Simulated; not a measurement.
**Several settings converged on SnSe2 (P-3m1, 3 atoms in the cell)**

```
SnSe2
1.0
    1.89928    -3.28966     0.00000
    1.89928     3.28966     0.00000
    0.00000     0.00000     6.12158
Sn Se
1 2
Direct
  0.00000   0.00000   0.00000
  0.33333   0.66667   0.25000
  0.66667   0.33333   0.75000
```

Base method: LDA (PW92), PAW files made with PBE (plane waves).

Base settings: basis.ecutwfc = 30.9 Ry; kpoints.mp_grid.grid = 8 8 4; hamiltonian.xc = lda; hamiltonian.pseudopotentials = {kind: paw} (the program's default PAW files); scf.occupations.method = fermi_dirac; scf.occupations.width = 0.0037 Ry.

The count of work is k-points × plane waves × bands × iterations; it is no time. 

**The force threshold of a relaxation**

On SnSe₂ (P3m1, 3 atoms in the cell): one atom moved by 0.15 angstrom.

In this ladder: relax = atoms.

The mesh stays at the base's, so the ladder's end is converged at best in this setting alone.

Only quantities that move along the ladder and can be compared are tabulated.

| relax.f_tol | free energy less the last step's (meV/atom) | largest force left (eV/Å) | relaxation steps |
|---|---|---|---|
| 0.2 eV/Å | 0.20 | 0.0784 | 4 |
| 0.05 eV/Å | 0.02 | 0.0253 | 4 |
| 0.02 eV/Å | 0.00 | 0.0003 | 5 |
| 0.005 eV/Å | 0.00 | 0.0003 | 6 |
| 0.001 eV/Å | 0.00 | 0.0003 | 6 |

Coarsest relax.f_tol that holds the free energy within 0.05 meV/atom of the last step, with all finer ones: 0.05 eV/Å; the step before is off by 0.20 meV/atom.

Coarsest relax.f_tol that holds the largest force left within 0.01 eV/Å of the last step, with all finer ones: 0.02 eV/Å; the step before is off by 0.025 eV/Å.

**The size of the supercell around a displaced atom**

On SnSe₂ (P-3m1, 6 atoms in the cell), and larger cells.

Steps: 2 x 1 x 1 supercell, one Se atom moved by 0.02 angstrom along z; 2 x 2 x 1 supercell, one Se atom moved by 0.02 angstrom along z; and so on, with the mesh thinned in proportion.

Only quantities that move along the ladder and can be compared are tabulated.

```csv
atoms,largest change of a force by the displacement (eV/Å),count of work / last
6,0.1672,0.30
12,0.1612,0.33
24,0.1611,1.0
```

Smallest size that holds the largest change of a force by the displacement within 0.0005 eV/Å of the last step, with all finer ones: 12, at 0.33 of the last step's count of work; the step before is off by 0.0061 eV/Å.

On the base run: the starting cell has typed, rounded lattice constants, without a prior relaxation at this level. Its lattice was rescaled by up to half a per cent.

Keys are those of the program.
